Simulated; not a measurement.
Starting geometry of a relaxation of a model of amorphous In$_{24}$O$_{37}$Mg, as a machine-learned potential (CHGNet) left it. It is a model cell: composition and starting density were chosen by hand, and all elements were melted together.

```xyz
62
Lattice="9.5587 0.0000 0.0000 0.0000 9.5587 0.0000 0.0000 0.0000 9.5587" Properties=species:S:1:pos:R:3 pbc="T T T"
In     2.3708     4.9814     7.1191
In     7.6811     9.4826     5.0957
In     8.2751     6.2977     6.3092
In     5.4360     2.4077     1.5367
In     0.1891     2.6524     6.1412
In     4.7435     7.1049     5.3604
In     9.5455     1.8144     2.9820
In     3.3451     1.6865     7.3527
In     6.7078     3.4813     5.3182
In     9.3914     8.0231     2.6643
In     8.2641     3.3652     8.9391
In     4.9562     4.3141     8.8058
In     6.6819     0.5673     7.9219
In     3.3498     3.6816     4.2989
In     3.0013     7.0426     2.3997
In     1.4448     8.1392     6.0416
In     4.3631     7.8631     8.7914
In     1.9199     3.3400     0.5976
In     6.1600     8.7160     2.2562
In     0.4627     0.3901     9.0871
In     7.3986     6.8581     0.0453
In     1.0504     6.5844     9.4837
In     5.9850     5.5038     2.8734
In     2.9851     0.5158     3.5494
O      9.5513     7.0586     4.6875
O      4.6455     0.6610     2.2845
O      6.5159     5.6485     5.0713
O      6.6116     1.5258     5.9382
O      1.0654     6.2581     2.2294
O      0.0602     2.2304     0.7715
O      0.7252     6.4999     7.3127
O      8.2022     4.1637     6.8218
O      2.7230     5.1429     9.3021
O      3.7866     2.5482     0.0551
O      1.2492     0.1670     2.4194
O      9.2417     8.2091     0.3713
O      4.9315     7.0211     1.6727
O      3.9462     5.6853     3.8534
O      6.3951     2.3995     9.0964
O      1.5329     4.3374     5.3010
O      7.7211     8.2760     6.8679
O      2.8595     8.1463     4.3654
O      5.4028     3.3483     3.5660
O      3.1421     1.7745     5.1507
O      3.3652     6.9435     6.8913
O      4.2682     3.7594     6.8463
O      5.7772     6.2196     8.3619
O      7.5426     6.9239     2.2295
O      8.6769     3.4303     4.0976
O      6.3513     8.7625     0.0663
O      5.9260     8.4457     4.3657
O      1.5701     2.9714     7.8192
O      1.7551     3.3641     2.7311
O      1.7945     0.0594     7.5168
O      0.1694     0.8133     5.0716
O      4.6496     0.0542     7.6050
O      8.6936     1.4891     7.8621
O      7.9877     0.1929     2.9381
O      2.6257     7.9618     0.4197
O      8.8507     5.2845     9.4995
O      6.1229     4.3655     1.0924
Mg     0.5065     4.9535     3.6970
```

Method: PBE, scalar-relativistic without spin-orbit coupling (plane waves to 420 eV, PAW). Sampling: the zone centre alone; Fermi-Dirac width 0.02 eV; no spin polarisation. The cell may change its shape at fixed volume.

Cut-offs for bonds: In-In 3.12 Å, In-O 2.74 Å, In-Mg 3.16 Å, O-O 1.58 Å, O-Mg 2.48 Å, Mg-Mg 3.19 Å. Two cations that share two anions don't count as bonded, nor two that share one unless they lie closer than In-In 3.04 Å, In-Mg 3.07 Å, Mg-Mg 3.10 Å.

Task: What does the relaxation do?

Result: The energy falls by 43 meV/atom in 33 steps, and the largest force component goes from 0.33 to 0.029 eV/Å. The run converged. Stress components of up to 1.6 GPa stay. Mean coordination at one set of cut-offs (metal atoms count anions alone where O, N, F or Cl are present): In 5.42 to 5.54, O 3.65 to 3.70, Mg 5.00 to 4.00.

Task: How do the atoms move (Å, apart from the cell's own change and a common shift)?

Result: 
```tsv
atom	dx	dy	dz
O53	1.48	-0.49	-0.34
O30	0.13	1.28	0.52
O35	0.03	0.89	-0.72
O42	-0.68	0.40	-0.53
O39	0.43	-0.21	0.72
O46	-0.19	0.78	-0.21
In5	-0.11	-0.67	0.41
O57	0.23	-0.18	0.71
In6	0.33	-0.49	0.46
Mg62	-0.06	-0.53	-0.51
O28	0.62	-0.20	0.20
O60	-0.41	0.24	-0.48
O25	-0.32	0.51	0.24
In20	0.39	-0.45	0.24
In12	-0.45	0.44	0.03
O32	0.36	-0.42	0.06
O41	0.10	-0.34	0.35
In7	-0.41	-0.17	-0.20
O40	0.11	-0.03	-0.47
O49	-0.20	-0.15	-0.40
In24	-0.08	0.37	-0.26
O47	-0.30	0.32	-0.16
In9	0.40	-0.20	-0.09
In2	0.13	-0.40	0.17
O34	0.17	0.10	-0.39
In13	0.07	0.20	0.37
In10	-0.24	-0.34	0.06
O27	0.26	-0.24	0.21
O37	-0.31	0.19	-0.17
O61	-0.35	0.15	-0.08
In1	-0.29	-0.06	-0.24
O45	-0.06	0.33	-0.14
In21	-0.12	0.26	-0.22
In18	0.13	-0.32	-0.11
O51	0.05	-0.28	0.22
O59	-0.31	0.06	-0.12
In3	0.13	-0.21	0.22
O58	0.00	-0.31	-0.06
O36	-0.01	-0.26	0.11
O56	0.07	0.22	0.16
In11	0.03	0.11	0.25
In4	-0.23	0.14	0.08
O48	-0.23	-0.14	-0.07
In22	-0.15	-0.23	0.03
In17	-0.18	0.19	0.04
In14	0.21	0.09	0.13
O54	-0.17	0.11	-0.16
O33	-0.24	-0.07	-0.04
O43	0.14	0.11	0.17
In19	-0.18	-0.03	0.13
O38	0.15	0.14	0.05
In16	0.16	0.02	-0.11
O55	-0.07	0.02	-0.18
O52	0.11	-0.09	-0.11
O31	0.11	-0.10	-0.10
In15	-0.11	0.06	0.12
O44	0.14	0.03	0.02
O29	-0.08	-0.09	0.07
In8	-0.04	-0.11	-0.01
In23	-0.11	0.00	0.03
O50	-0.02	0.03	0.10
O26	0.04	-0.03	0.02
```
